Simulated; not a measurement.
## TiAl: response to strain

The parent structure is TiAl (space group P4/mmm, No. 123; a = 2.8127 Å, c = 4.0616 Å; relaxed with 0.1 eV smearing). Axes: x, y, z lie along a, b, c of the conventional cell.

Strains are applied to the cell and any free atomic positions relax; under biaxial strain the out-of-plane vector relaxes too.

The values are results of an electronic-structure code, r2SCAN, PAW, cutoff 500 eV, spin-orbit coupling left out, not measurements.

Notes on the quantities. pressure: mean of the normal stresses, compression positive.

```tsv
change	out-of-plane strain	shortest interatomic distance	pressure
base	–	2.813 Å	0.0 GPa
biaxial strain −3.00 %, plane normal [001], relaxed out of plane	+2.81 %	2.728 Å	4.3 GPa
biaxial strain −2.50 %, plane normal [001], relaxed out of plane	+2.34 %	2.742 Å	3.5 GPa
biaxial strain −2.00 %, plane normal [001], relaxed out of plane	…	2.756 Å	…
biaxial strain −1.50 %, plane normal [001], relaxed out of plane	+1.40 %	2.771 Å	2.0 GPa
biaxial strain −1.00 %, plane normal [001], relaxed out of plane	+0.94 %	2.785 Å	1.3 GPa
biaxial strain −0.50 %, plane normal [001], relaxed out of plane	+0.47 %	2.799 Å	0.7 GPa
```

Complete the table.


- biaxial strain −2.00 %, plane normal [001], relaxed out of plane, out-of-plane strain: +1.87 %
- biaxial strain −2.00 %, plane normal [001], relaxed out of plane, pressure: 2.7 GPa

Whether these cells are dynamically stable was not tested. The final runs are not spin-polarised.
